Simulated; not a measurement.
# What biaxial strain −1.63 %, plane normal [001], relaxed out of plane does to As

Base system: As (space group R-3m, No. 166; a = 3.745 Å, c = 9.755 Å (hexagonal axes); layered; relaxed with 0.1 eV smearing). Axes: x lies along a and z along c of the hexagonal cell.

One thing is altered: biaxial strain −1.63 %, plane normal [001], relaxed out of plane (Cartesian); in-plane vectors clamped, the third vector and the atoms free.

The values are results of plane-wave PAW DFT at the PBEsol-D3(BJ) level (unnamed code 420 eV), no SOC, not measurements. k-mesh 19×19×19 (Γ-centred); smearing 0.1 eV (Fermi–Dirac).

| quantity | base | changed | shift |
|---|---|---|---|
| space group | R-3m (No. 166) | R-3m (No. 166) | – |
| shortest interatomic distance | 2.518 Å | 2.503 Å | -0.015 Å |
| energy relative to the base (free energy F) | 0 meV/atom | +5.1 meV/atom | +5.1 meV/atom |
| pressure (mean of the normal stresses, compression positive) | 0.0 GPa | 1.6 GPa | +1.6 GPa |
| band gap | zero | zero | – |
| out-of-plane strain | – | +1.83 % | – |
| ratio −ε⊥/ε∥ | – | 1.12 | – |
| mean in-plane stress (compression positive) | – | +2.4 GPa | – |

Whether these cells are dynamically stable was not tested.
